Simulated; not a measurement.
# Energy of MoSi2 (space group No. 140) less that of C11b MoSi2, by level of theory

The MoSi2 cell in space group No. 140 is hypothetical: MoSi2 set in the Al2Cu structure type. No measured value is used here.

```
level (code)         value (meV/atom)
-------------------  ----------------
PBE                      383
PBEsol                   [?]
PBE-D3(BJ)               452
```

Q: Complete the blanks.

A: 
- PBEsol, value (meV/atom): 418

Each level is taken at its own relaxed cell. The program's density-functional and Hartree–Fock values are scalar-relativistic unless marked +SOC, with PAW data made under PBE.
